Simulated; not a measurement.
Start of a relaxation of (Sr,Ba)TiO3 alloy cell BaSrTi2O6 (perovskite start), prepared with a machine-learned potential:

```yaml
crystal:
  lattice:
    - [4.00454, 4.00481, -0.00581]
    - [-4.00691, 4.00721, -0.01074]
    - [0.00488, -0.01664, 8.04958]
  atoms:
    - { symbol: Ba, position: [0.00083, 0.00255, 0.99309] }
    - { symbol: Sr, position: [0.99937, 0.00884, 0.48997] }
    - { symbol: Ba, position: [0.50079, 0.50264, 0.99308] }
    - { symbol: Sr, position: [0.49951, 0.50891, 0.48992] }
    - { symbol: Ti, position: [0.50064, 0.01137, 0.24404] }
    - { symbol: Ti, position: [0.50033, 0.01014, 0.73249] }
    - { symbol: Ti, position: [0.00068, 0.51132, 0.24434] }
    - { symbol: Ti, position: [0.00034, 0.51012, 0.73259] }
    - { symbol: O, position: [0.50073, 0.99246, 0.00948] }
    - { symbol: O, position: [0.50227, 0.98552, 0.50363] }
    - { symbol: O, position: [0.00145, 0.49198, 0.00933] }
    - { symbol: O, position: [0.00105, 0.48603, 0.50365] }
    - { symbol: O, position: [0.24773, 0.73874, 0.26299] }
    - { symbol: O, position: [0.25058, 0.73677, 0.74428] }
    - { symbol: O, position: [0.74802, 0.23839, 0.26273] }
    - { symbol: O, position: [0.75110, 0.23634, 0.74450] }
    - { symbol: O, position: [0.25341, 0.23825, 0.26315] }
    - { symbol: O, position: [0.25416, 0.23711, 0.74407] }
    - { symbol: O, position: [0.75305, 0.73789, 0.26241] }
    - { symbol: O, position: [0.75369, 0.73666, 0.74476] }
```

All values below come from PBE (plane waves to 420 eV, PAW). No spin–orbit coupling; the runs are not spin-polarised. Its k-point mesh 4×4×3, Fermi–Dirac width 0.01 eV.

Held fixed: nothing of the cell; free forces relaxed under 0.03 eV/Å.

Problem. What does it relax into, and how much energy is released?

Solution. The energy falls by 0.024 eV, and the end has space group Cm.

```yaml
crystal:
  lattice:
    - [3.99340, 3.99275, -0.00013]
    - [-4.00859, 4.00794, -0.01774]
    - [0.01766, -0.01802, 8.01753]
  atoms:
    - { symbol: Ba, position: [0.00096, 0.00301, 0.99446] }
    - { symbol: Sr, position: [0.00091, 0.01089, 0.49213] }
    - { symbol: Ba, position: [0.50096, 0.50300, 0.99446] }
    - { symbol: Sr, position: [0.50092, 0.51089, 0.49213] }
    - { symbol: Ti, position: [0.50093, 0.01561, 0.24430] }
    - { symbol: Ti, position: [0.50093, 0.01344, 0.73330] }
    - { symbol: Ti, position: [0.00093, 0.51561, 0.24430] }
    - { symbol: Ti, position: [0.00092, 0.51344, 0.73330] }
    - { symbol: O, position: [0.50096, 0.99127, 0.00817] }
    - { symbol: O, position: [0.50108, 0.98407, 0.50329] }
    - { symbol: O, position: [0.00102, 0.49125, 0.00817] }
    - { symbol: O, position: [0.00098, 0.48411, 0.50329] }
    - { symbol: O, position: [0.24846, 0.73641, 0.26091] }
    - { symbol: O, position: [0.24895, 0.73499, 0.74489] }
    - { symbol: O, position: [0.74847, 0.23640, 0.26089] }
    - { symbol: O, position: [0.74899, 0.23494, 0.74491] }
    - { symbol: O, position: [0.25358, 0.23640, 0.26093] }
    - { symbol: O, position: [0.25312, 0.23498, 0.74484] }
    - { symbol: O, position: [0.75358, 0.73639, 0.26088] }
    - { symbol: O, position: [0.75307, 0.73493, 0.74490] }
```
